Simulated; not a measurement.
Consider GaSb in the zinc blende structure (space group F-43m, No. 216; a = 6.214 Å). Axes: x, y, z lie along the cube axes.

(Cell as relaxed with PBE.)

Levels (PAW, earlier PAW set): PBE (420 eV, no spin-orbit coupling); r2SCAN (500 eV, scalar-relativistic without spin-orbit coupling).

Each level relaxes its own structure.

```csv
base,PBE,r2SCAN
volume per atom,29.99 Å³,28.84 Å³
lattice parameter a,6.214 Å,6.134 Å
band gap,zero,0.41 eV
```

Now apply this change: biaxial strain −0.89 %, plane normal [111], relaxed out of plane (Cartesian); in-plane vectors clamped, the third vector and the atoms free.

```csv
quantity,PBE,r2SCAN
shortest interatomic distance,2.675 Å,2.640 Å
band gap,zero,0.48 eV
```

PBE's shortest interatomic distance lies 0.035 Å above r2SCAN's (1.3 %); they disagree on the band gap. Neither level is exact; r2SCAN is the comparison here, not a measurement.

With Sb present, leaving out spin-orbit coupling can change the band edges. Stability against distortions was not tested. The final runs are not spin-polarised. A zero or small gap of GaSb can be the functional's error rather than a property of the material.
